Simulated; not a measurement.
The reference is SrHfO$_{3}$ in the cubic perovskite structure (space group Pm-3m, No. 221; a = 4.1058 Å). Axes: x, y, z lie along the cube axes.

Now apply this change: compressive biaxial strain of 4.77 % in the plane normal to [111], as in epitaxy on a mismatched substrate; the out-of-plane cell vector and the atoms relax.

Levels (PAW): PBEsol (420 eV, without spin-orbit coupling); PBEsol+SOC (420 eV, with spin-orbit coupling).

The geometry is relaxed with PBEsol.

```
Quantity           Value
---------------  -------
PBEsol band gap  3.28 eV
```

Question: What does PBEsol+SOC give at this geometry for the band gap, electron mass and hole mass?

Answer: The band gap decreases by 0.16 eV, from 3.28 eV to 3.12 eV; the electron mass comes out as 0.33 mₑ out of plane, 0.51 mₑ in plane (at Γ); the hole mass comes out as 0.66 mₑ out of plane, 0.49 mₑ in plane (at Γ).

Single points use the geometry relaxed with PBEsol. Differences between runs with and without spin-orbit coupling are approximate. Spin-orbit coupling, missing from the scalar runs, can matter with Hf. Effective masses come from finite differences of ±0.01 Å⁻¹. No phonon test of stability was made. Many cubic perovskites are stable only at high temperature; tilts and polar distortions were not tested.
